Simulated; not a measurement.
Structure of amorphous Hf18O39La2 (periodic cell):

```yaml
crystal:
  lattice:
    - [9.21669, 0.00000, 0.00000]
    - [0.00000, 9.21669, 0.00000]
    - [0.00000, 0.00000, 9.21669]
  atoms:
    - { symbol: Hf, position: [0.82426, 0.04006, 0.73597] }
    - { symbol: Hf, position: [0.68964, 0.64079, 0.83883] }
    - { symbol: Hf, position: [0.73921, 0.79050, 0.50780] }
    - { symbol: Hf, position: [0.34388, 0.61593, 0.10964] }
    - { symbol: Hf, position: [0.25323, 0.32308, 0.55239] }
    - { symbol: Hf, position: [0.23554, 0.21154, 0.90785] }
    - { symbol: Hf, position: [0.37813, 0.92461, 0.61869] }
    - { symbol: Hf, position: [0.56715, 0.49458, 0.43331] }
    - { symbol: Hf, position: [0.52174, 0.96117, 0.94344] }
    - { symbol: Hf, position: [0.34951, 0.59951, 0.76483] }
    - { symbol: Hf, position: [0.14721, 0.66682, 0.45829] }
    - { symbol: Hf, position: [0.94453, 0.04119, 0.06641] }
    - { symbol: Hf, position: [0.75150, 0.12635, 0.35296] }
    - { symbol: Hf, position: [0.56799, 0.26970, 0.74983] }
    - { symbol: Hf, position: [0.84494, 0.71954, 0.18932] }
    - { symbol: Hf, position: [0.04397, 0.77182, 0.84889] }
    - { symbol: Hf, position: [0.94960, 0.38497, 0.76027] }
    - { symbol: Hf, position: [0.06863, 0.37480, 0.17324] }
    - { symbol: O, position: [0.57233, 0.12065, 0.23223] }
    - { symbol: O, position: [0.40736, 0.84050, 0.09645] }
    - { symbol: O, position: [0.80019, 0.24975, 0.66806] }
    - { symbol: O, position: [0.82682, 0.94729, 0.23431] }
    - { symbol: O, position: [0.08493, 0.49105, 0.60411] }
    - { symbol: O, position: [0.26720, 0.84394, 0.42423] }
    - { symbol: O, position: [0.20103, 0.76562, 0.67918] }
    - { symbol: O, position: [0.49894, 0.31305, 0.54852] }
    - { symbol: O, position: [0.47916, 0.19541, 0.95414] }
    - { symbol: O, position: [0.16137, 0.10703, 0.09647] }
    - { symbol: O, position: [0.82836, 0.00179, 0.51841] }
    - { symbol: O, position: [0.00269, 0.29087, 0.95335] }
    - { symbol: O, position: [0.55124, 0.89797, 0.48455] }
    - { symbol: O, position: [0.94334, 0.73056, 0.41235] }
    - { symbol: O, position: [0.11845, 0.23828, 0.71226] }
    - { symbol: O, position: [0.74770, 0.06704, 0.95237] }
    - { symbol: O, position: [0.68000, 0.66911, 0.33202] }
    - { symbol: O, position: [0.49410, 0.78210, 0.77903] }
    - { symbol: O, position: [0.16961, 0.29739, 0.35465] }
    - { symbol: O, position: [0.00900, 0.81904, 0.06209] }
    - { symbol: O, position: [0.49056, 0.56078, 0.93929] }
    - { symbol: O, position: [0.25137, 0.39131, 0.05299] }
    - { symbol: O, position: [0.01049, 0.99415, 0.84438] }
    - { symbol: O, position: [0.89897, 0.21167, 0.20988] }
    - { symbol: O, position: [0.17287, 0.58619, 0.25356] }
    - { symbol: O, position: [0.21122, 0.64557, 0.92599] }
    - { symbol: O, position: [0.81351, 0.81420, 0.72885] }
    - { symbol: O, position: [0.58936, 0.05051, 0.72776] }
    - { symbol: O, position: [0.70973, 0.41332, 0.85576] }
    - { symbol: O, position: [0.70422, 0.76334, 0.01721] }
    - { symbol: O, position: [0.47587, 0.49134, 0.23398] }
    - { symbol: O, position: [0.31356, 0.10848, 0.53362] }
    - { symbol: O, position: [0.89381, 0.51242, 0.14770] }
    - { symbol: O, position: [0.65757, 0.60129, 0.61317] }
    - { symbol: O, position: [0.91900, 0.59226, 0.83760] }
    - { symbol: O, position: [0.35439, 0.37244, 0.77019] }
    - { symbol: O, position: [0.32602, 0.01043, 0.83287] }
    - { symbol: O, position: [0.71124, 0.34905, 0.36422] }
    - { symbol: O, position: [0.35195, 0.55129, 0.53122] }
    - { symbol: La, position: [0.65002, 0.34887, 0.10577] }
    - { symbol: La, position: [0.33500, 0.03960, 0.27934] }
```

Methods: PBE, scalar-relativistic without spin-orbit coupling; r2SCAN, scalar-relativistic without spin-orbit coupling; HSE06, scalar-relativistic without spin-orbit coupling. Neutral PBE cell, which sets geometry, pressure and energy: sampling: a 2×2×2 Γ-centred mesh; Fermi-Dirac width 0.02 eV; no spin polarisation. Exact exchange is cut at the faces of this 9 Å cell, which leaves hybrid gaps a finite-size error.

It comes from a melt-quench run on a machine-learned potential (CHGNet), relaxed afterwards by DFT. O atoms were pushed apart during the dynamics, to hinder bonds among them. The hot cell started wider than the set density and was brought back towards it in steps. It is the lowest in DFT energy of 2 quenches. It is a model cell: composition and starting density were chosen by hand, and all elements were melted together. No dispersion term was used. The simulated quench is rapid and tends to freeze in more defects than a deposited or slowly cooled glass has. A cell of this size samples the disorder only roughly. The volume was free in the relaxation, at fixed shape.

Q: Give the pressure, the energy against reference phases and the spacing of the highest filled and lowest empty levels.

A: 
```yaml
Pressure on a 2×2×2 Γ-centred mesh: 0.03 GPa
Largest force and stress component on that mesh (the relaxation ran on the zone centre alone): 0.11 eV/Å and 3.5 GPa
Energy relative to HfO2 (P2_1/c) + hexagonal La2O3 (lowest mix at this level among the phases computed, not always the ambient ones): 0.156 eV/atom
Level gap on a 2×2×2 Γ-centred mesh (PBE): 3.64 eV
Level gap at the zone centre (PBE): 3.72 eV
Level gap at the zone centre (r2SCAN): 4.17 eV
Level gap at the zone centre (HSE06): 5.25 eV
Distance between the nearest levels spread over more than a fifth of the atoms or a third of the atoms of their main element (six at least) (PBE, zone centre): 3.81 eV
```

Q: At PBE and the zone centre, how localised are the states just below and above the Fermi level (participation number: the atoms over which a state spreads)?

A: The highest filled state is spread over 6.8 atoms' worth, largest on O31, with weights by element (charge in smoothed Voronoi cells) O 0.95, Hf 0.04, La 0.00. The lowest empty state is spread over 13.5 atoms' worth, largest on Hf10, with weights by element (charge in smoothed Voronoi cells) Hf 0.56, O 0.41, La 0.03.

At PBE the levels at the filled edge of the gap are localised (band-tail or defect states).

Cut-offs for bonds: Hf-Hf 3.34 Å, Hf-O 2.76 Å, Hf-La 3.65 Å, O-O 1.58 Å, O-La 3.00 Å, La-La 3.96 Å. Two cations that share two anions don't count as bonded, nor two that share one unless they lie closer than Hf-Hf 3.25 Å, Hf-La 3.55 Å, La-La 3.85 Å.

Added carriers, by PBE, scalar-relativistic without spin-orbit coupling run with an electronic-structure code on the zone centre alone. Charged cells keep the cell fixed and stand in a uniform background, with no image correction, at a width of 0.01 eV; where the count is odd the moment is locked at 1 μB, unless the neutral cell bore moments. Each starts from the undistorted neutral geometry alone. PBE's self-interaction favours spread-out carriers, so it can miss traps that a hybrid finds.

Q: What happens at PBE when the cell takes an extra electron and the atoms relax?

A: Relaxation lowers the charged cell by 0.54 eV. The largest moves are O52 0.29 Å, O39 0.17 Å, La58 0.15 Å, Hf2 0.13 Å. The level that holds the added charge spreads over 8.5 atoms' worth, most on Hf10 (weight 0.26): a partly localised carrier. No bond crosses its cut-off with a change of over 0.15 Å (metal-metal contacts aside). Made neutral again at that geometry, the cell lies +0.74 eV from the neutral start.

Q: What happens at PBE when the cell takes a hole and the atoms relax?

A: Relaxation lowers the charged cell by 0.16 eV. The largest moves are O24 0.17 Å, Hf3 0.15 Å, O35 0.10 Å, O46 0.10 Å. The level that was emptied spreads over 3.2 atoms' worth, most on O31 (weight 0.53): a localised (trapped) carrier, which neighbours of that atom can share. No bond crosses its cut-off with a change of over 0.15 Å (metal-metal contacts aside). Made neutral again at that geometry, the cell lies +0.60 eV from the neutral start.
